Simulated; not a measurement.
# C, response to strain

Base system: C (space group P-3m1, No. 164; a cell from a computed database, its experimental status unchecked; an AB-stacked graphene bilayer, with vacuum along the Cartesian z axis).

```xyz
4
Lattice="2.4554 0.0000 0.0000 -1.2277 2.1264 0.0000 0.0000 0.0000 24.1253" Properties=species:S:1:pos:R:3 pbc="T T T"
C      0.0000     0.0000    13.7458
C      0.0000     0.0000    10.3795
C      0.0000     1.4176    10.3791
C      1.2277     0.7088    13.7462
```

Cartesian axes are those of the cell as printed.

Strains are applied to the cell and any free atomic positions relax.

Method: r2SCAN+rVV10 (PAW; 500 eV plane waves; scalar-relativistic without spin-orbit coupling).

Notes on the quantities. energy relative to the base: free energy F; pressure: mean of the normal stresses, compression positive. Volume and pressure refer to the whole cell with its vacuum, so they depend on the vacuum's thickness and aren't those of a bulk solid.

| case | energy relative to the base | volume per atom | pressure |
|---|---|---|---|
| base | 0 meV/atom | 31.49 Å³ | 0.0 GPa |
| isotropic strain −1.89 % | +26 meV/atom | 29.74 Å³ | ? |
| isotropic strain +0.57 % | +2.3 meV/atom | 32.03 Å³ | -1.3 GPa |
| isotropic strain +1.49 % | +15 meV/atom | 32.92 Å³ | ? |
| isotropic strain +2.05 % | +28 meV/atom | 33.47 Å³ | -4.4 GPa |
| uniaxial strain ε_zz = +0.50 % | 0.0 meV/atom | 31.65 Å³ | 0.0 GPa |
| tensor shear ε_xy = +0.45 % | +1.0 meV/atom | 31.49 Å³ | 0.0 GPa |

Question: Some entries are withheld; estimate them.

Answer: 
- isotropic strain −1.89 %, pressure: 5.0 GPa
- isotropic strain +1.49 %, pressure: -3.3 GPa

Whether these cells are dynamically stable was not tested. This is not the structure that C has at room temperature and ambient pressure.
